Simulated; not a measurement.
Start of a relaxation of NiGe (0 0 1) on silicon (0 0 1), Sb on 2 of 4 substrate sites at each interface (film strained to the substrate, started from cuts of the bulks and a machine-learned relaxation), prepared with a machine-learned potential:

```
CELL_PARAMETERS angstrom
      5.47000     0.00000    -0.03722
      5.47000    10.94000    -0.10694
      0.70255    -0.20183    28.75959
ATOMIC_POSITIONS crystal
  Si 0.96165 0.97637 0.07214
  Si 0.21706 0.22967 0.07591
  Si 0.46955 0.47678 0.07451
  Si 0.72313 0.73585 0.07121
  Sb 0.94049 0.15546 0.01934
  Si 0.42321 0.32524 0.03126
  Sb 0.58673 0.60420 0.01436
  Si 0.86854 0.84892 0.02036
  Si 0.45540 0.98325 0.16880
  Si 0.70834 0.23422 0.16880
  Si 0.95860 0.48799 0.16888
  Si 0.20947 0.73594 0.16738
  Si 0.58854 0.10343 0.12153
  Si 0.83944 0.36070 0.12248
  Si 0.08642 0.60972 0.12002
  Si 0.33870 0.85942 0.11913
  Si 0.94579 0.98995 0.26356
  Si 0.19609 0.24046 0.26353
  Si 0.44658 0.49069 0.26352
  Si 0.69660 0.74015 0.26354
  Si 0.07717 0.11248 0.21628
  Si 0.32823 0.36334 0.21617
  Si 0.57648 0.61425 0.21590
  Si 0.82872 0.86218 0.21583
  Si 0.43373 0.99595 0.35834
  Si 0.68261 0.24589 0.35872
  Si 0.93544 0.49368 0.35868
  Si 0.18324 0.74486 0.35837
  Si 0.56574 0.11823 0.31102
  Si 0.81537 0.36790 0.31105
  Si 0.06537 0.61732 0.31108
  Si 0.31575 0.86775 0.31105
  Si 0.92169 0.00479 0.45321
  Si 0.17164 0.24828 0.45591
  Si 0.42650 0.49724 0.45454
  Si 0.67029 0.74798 0.45175
  Si 0.05501 0.12488 0.40591
  Si 0.30203 0.37137 0.40728
  Si 0.55318 0.61977 0.40564
  Si 0.80263 0.87429 0.40574
  Sb 0.57037 0.94972 0.55567
  Si 0.64210 0.25652 0.55489
  Sb 0.91781 0.50627 0.55970
  Si 0.08875 0.78085 0.54305
  Si 0.54856 0.12984 0.50288
  Si 0.78712 0.37081 0.50404
  Si 0.04083 0.63078 0.49931
  Si 0.29262 0.87773 0.49857
  Ni 0.68501 0.12555 0.72788
  Ni 0.34903 0.46466 0.73095
  Ni 0.01841 0.80174 0.72977
  Ni 0.48764 0.28261 0.63023
  Ni 0.16986 0.62511 0.66229
  Ni 0.84479 0.96093 0.65448
  Ni 0.97804 0.29568 0.62719
  Ni 0.68877 0.61903 0.63582
  Ni 0.35819 0.95404 0.63446
  Ni 0.17114 0.14184 0.74523
  Ni 0.86382 0.44734 0.74682
  Ni 0.51554 0.80129 0.75128
  Ge 0.93587 0.10826 0.61137
  Ge 0.51183 0.46984 0.61766
  Ge 0.23964 0.78180 0.62047
  Ge 0.31385 0.29503 0.76725
  Ge 0.96411 0.63305 0.76675
  Ge 0.62599 0.96777 0.76934
  Ge 0.76686 0.29385 0.70125
  Ge 0.49312 0.62634 0.71433
  Ge 0.14532 0.96630 0.71125
  Ge 0.38480 0.13340 0.66662
  Ge 0.07743 0.44505 0.66968
  Ge 0.72626 0.79156 0.67140
  Ni 0.66031 0.14093 0.92058
  Ni 0.33599 0.47640 0.91200
  Ni 0.01033 0.82156 0.94420
  Ni 0.48931 0.29858 0.84507
  Ni 0.15579 0.63375 0.84238
  Ni 0.82204 0.97440 0.84677
  Ni 0.99142 0.29833 0.82324
  Ni 0.64357 0.64859 0.82655
  Ni 0.33559 0.95901 0.82940
  Ni 0.14852 0.14800 0.94020
  Ni 0.81601 0.48480 0.93905
  Ni 0.52490 0.80326 0.94659
  Ge 0.88125 0.13232 0.80524
  Ge 0.54342 0.46578 0.80684
  Ge 0.19492 0.80500 0.80782
  Ge 0.26531 0.32101 0.95449
  Ge 0.99765 0.63259 0.95645
  Ge 0.56835 0.99292 0.96348
  Ge 0.78013 0.31062 0.90333
  Ge 0.42539 0.65571 0.90384
  Ge 0.12087 0.96897 0.90791
  Ge 0.36290 0.13397 0.86360
  Ge 0.01336 0.47288 0.86045
  Ge 0.74180 0.80514 0.87313
```

Calculation: PBE (plane waves to 420 eV, PAW). Scalar-relativistic, without spin–orbit coupling; the runs are not spin-polarised. Its k-point mesh 5×3×1, Fermi–Dirac width 0.05 eV.

Held fixed: cell quantities a, b, gamma; free forces relaxed under 0.04 eV/Å.

### Question
What does it relax into, and how much energy is released?

### Answer
The energy falls by 1.801 eV, and the end has space group P-1.

```
CELL_PARAMETERS angstrom
      5.47003     0.00129     0.03279
      5.46992    10.93639    -0.30202
      1.07376    -0.89566    29.22553
ATOMIC_POSITIONS crystal
  Si 0.02626 0.94819 0.07217
  Si 0.26723 0.20771 0.08026
  Si 0.51560 0.44917 0.08080
  Si 0.79652 0.70866 0.07304
  Sb 0.01166 0.13011 0.02316
  Si 0.48327 0.29606 0.03483
  Sb 0.57281 0.59565 0.02428
  Si 0.05144 0.78147 0.02280
  Si 0.48974 0.96806 0.17142
  Si 0.73666 0.21693 0.16890
  Si 0.98197 0.47404 0.17330
  Si 0.24241 0.72284 0.16695
  Si 0.63510 0.07788 0.12236
  Si 0.88124 0.34191 0.12667
  Si 0.12034 0.58744 0.12419
  Si 0.39483 0.84186 0.11977
  Si 0.95199 0.98569 0.26392
  Si 0.19831 0.23486 0.26381
  Si 0.45053 0.48676 0.26362
  Si 0.70285 0.73579 0.26396
  Si 0.09225 0.10268 0.21666
  Si 0.34666 0.35134 0.21735
  Si 0.58503 0.60764 0.21723
  Si 0.85279 0.85088 0.21663
  Si 0.41618 0.00152 0.35787
  Si 0.65569 0.25327 0.35789
  Si 0.92340 0.49650 0.35729
  Si 0.16176 0.75283 0.35717
  Si 0.55642 0.11849 0.31061
  Si 0.80558 0.36836 0.31055
  Si 0.05792 0.61739 0.31089
  Si 0.31013 0.86931 0.31072
  Si 0.87337 0.02630 0.45217
  Si 0.11368 0.26231 0.45477
  Si 0.38817 0.51669 0.45033
  Si 0.62724 0.76225 0.44785
  Si 0.01870 0.13612 0.40311
  Si 0.26608 0.38130 0.40756
  Si 0.52647 0.63012 0.40122
  Si 0.77181 0.88725 0.40562
  Sb 0.49699 0.97400 0.55137
  Si 0.45707 0.32271 0.55176
  Sb 0.93586 0.50848 0.55026
  Si 0.02526 0.80808 0.53969
  Si 0.48229 0.15599 0.50238
  Si 0.71197 0.39552 0.50151
  Si 0.99289 0.65496 0.49372
  Si 0.24130 0.89647 0.49427
  Ni 0.70326 0.11817 0.72850
  Ni 0.35620 0.46798 0.72716
  Ni 0.02997 0.79177 0.72978
  Ni 0.51616 0.27954 0.62660
  Ni 0.20307 0.62137 0.65745
  Ni 0.88477 0.94396 0.65863
  Ni 0.03249 0.27799 0.63962
  Ni 0.70318 0.61605 0.62925
  Ni 0.37504 0.93964 0.63278
  Ni 0.18784 0.13578 0.74762
  Ni 0.86428 0.45842 0.74778
  Ni 0.52739 0.79543 0.75182
  Ge 0.93419 0.10394 0.62236
  Ge 0.59377 0.44862 0.62711
  Ge 0.24730 0.77474 0.61284
  Ge 0.32379 0.29960 0.76651
  Ge 0.97814 0.63327 0.76938
  Ge 0.64540 0.96425 0.76897
  Ge 0.79832 0.28905 0.71020
  Ge 0.51138 0.62650 0.71024
  Ge 0.18239 0.95480 0.71153
  Ge 0.42428 0.11566 0.66714
  Ge 0.07696 0.45375 0.66848
  Ge 0.74126 0.78375 0.67050
  Ni 0.62357 0.16025 0.91588
  Ni 0.30528 0.48280 0.91708
  Ni 0.99227 0.82461 0.94797
  Ni 0.47836 0.31242 0.84474
  Ni 0.15214 0.63619 0.84737
  Ni 0.80504 0.98603 0.84602
  Ni 0.98090 0.30878 0.82270
  Ni 0.64399 0.64577 0.82674
  Ni 0.32055 0.96837 0.82692
  Ni 0.13332 0.16449 0.94173
  Ni 0.80515 0.48812 0.94527
  Ni 0.47588 0.82617 0.93491
  Ge 0.86292 0.13996 0.80556
  Ge 0.53016 0.47093 0.80515
  Ge 0.18454 0.80457 0.80801
  Ge 0.26104 0.32941 0.96169
  Ge 0.91455 0.65556 0.94742
  Ge 0.57420 0.00020 0.95212
  Ge 0.76712 0.32043 0.90402
  Ge 0.43132 0.65043 0.90606
  Ge 0.08399 0.98845 0.90739
  Ge 0.32594 0.14939 0.86297
  Ge 0.99696 0.47769 0.86428
  Ge 0.71002 0.81513 0.86432
```
